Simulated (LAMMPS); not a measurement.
An MD run on a melt of ZnSe (zinc blende) with 50 % of Se sites S, 1728 atoms, cooled from 2660 K to 300 K at 1e+13 K/s, at zero pressure.

All values are model results, not measurements: classical MD, pair style sw, file CdTeZnSeHgS0.sw, run in LAMMPS.

| angle (°) | probability per degree, S-Zn-Se | probability per degree, Se-Zn-Se | probability per degree, S-Zn-S |
|---|---|---|---|
| 46.50 | 0.0000 | 0.0000 | 0.0000 |
| 49.50 | 0.0002 | 0.0000 | 0.0000 |
| 52.50 | 0.0003 | 0.0000 | 0.0000 |
| 55.50 | 0.0002 | 0.0000 | 0.0000 |
| 58.50 | 0.0002 | 0.0000 | 0.0001 |
| 61.50 | 0.0002 | 0.0005 | 0.0007 |
| 64.50 | 0.0002 | 0.0011 | 0.0005 |
| 67.50 | 0.0003 | 0.0014 | 0.0008 |
| 70.50 | 0.0006 | 0.0017 | 0.0013 |
| 73.50 | 0.0013 | 0.0017 | 0.0016 |
| 76.50 | 0.0021 | 0.0021 | 0.0025 |
| 79.50 | 0.0036 | 0.0033 | 0.0030 |
| 82.50 | 0.0051 | 0.0042 | 0.0036 |
| 85.50 | 0.0062 | 0.0057 | 0.0052 |
| 88.50 | 0.0088 | 0.0075 | 0.0080 |
| 91.50 | 0.0116 | 0.0114 | 0.0136 |
| 94.50 | 0.0143 | 0.0160 | 0.0193 |
| 97.50 | 0.0177 | 0.0224 | 0.0254 |
| 100.5 | 0.0226 | 0.0295 | 0.0271 |
| 103.5 | 0.0301 | 0.0327 | 0.0304 |
| 106.5 | 0.0336 | 0.0327 | 0.0270 |
| 109.5 | 0.0355 | 0.0343 | 0.0269 |
| 112.5 | 0.0312 | 0.0297 | 0.0270 |
| 115.5 | 0.0269 | 0.0249 | 0.0237 |
| 118.5 | 0.0205 | 0.0190 | 0.0209 |
| 121.5 | 0.0162 | 0.0145 | 0.0163 |
| 124.5 | 0.0123 | 0.0103 | 0.0130 |
| 127.5 | 0.0080 | 0.0080 | 0.0099 |
| 130.5 | 0.0054 | 0.0059 | 0.0060 |
| 133.5 | 0.0038 | 0.0033 | 0.0043 |
| 136.5 | 0.0027 | 0.0018 | 0.0029 |
| 139.5 | 0.0019 | 0.0010 | 0.0027 |
| 142.5 | 0.0017 | 0.0007 | 0.0017 |
| 145.5 | 0.0017 | 0.0006 | 0.0012 |
| 148.5 | 0.0012 | 0.0005 | 0.0011 |
| 151.5 | 0.0009 | 0.0003 | 0.0006 |
| 154.5 | 0.0007 | 0.0005 | 0.0007 |
| 157.5 | 0.0007 | 0.0006 | 0.0009 |
| 160.5 | 0.0008 | 0.0008 | 0.0006 |
| 163.5 | 0.0005 | 0.0006 | 0.0005 |
| 166.5 | 0.0006 | 0.0007 | 0.0005 |
| 169.5 | 0.0003 | 0.0004 | 0.0004 |
| 172.5 | 0.0004 | 0.0005 | 0.0007 |
| 175.5 | 0.0002 | 0.0003 | 0.0005 |
| 178.5 | 0.0001 | 0.0001 | 0.0003 |

Main features:
- state found: glass
- most common S-Zn-Se angle: in the 3° bin centred on 109.5° (mean of all 109°)
- most common Se-Zn-Se angle: in the 3° bin centred on 109.5° (mean of all 108°)
- most common S-Zn-S angle: in the 3° bin centred on 103.5° (mean of all 109°)
